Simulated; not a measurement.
Consider Si (space group I4_132, No. 214; a = 6.4403 Å; a hypothetical phase, not in the database extracts checked; relaxed with 0.1 eV smearing). Axes: x, y, z lie along the cube axes.

Calculations: DFT with PBE, PAW potentials and a 420 eV plane-wave cutoff, no spin-orbit coupling.

A first run, uniaxial strain ε_zz = +1.28 %, gives secant values C11 ≈ 39 GPa and C12 ≈ 43 GPa from its stress. A second run applies isotropic strain +1.50 %.

Problem. What does linear elasticity predict for the bulk modulus −ΔP/(ΔV/V₀) in the second run, and what does the run give?

Solution. Linear elasticity: (C11 + 2 C12)/3 = 42 GPa. The run gives 37 GPa; any difference comes from nonlinear terms at these strains and numerical noise.

C11 comes out below C12, which breaks the Born criterion C11 > C12 for cubic crystals: these secant values point to a phase that is elastically unstable against tetragonal distortion and is held cubic here by symmetry. Phonons were not computed.
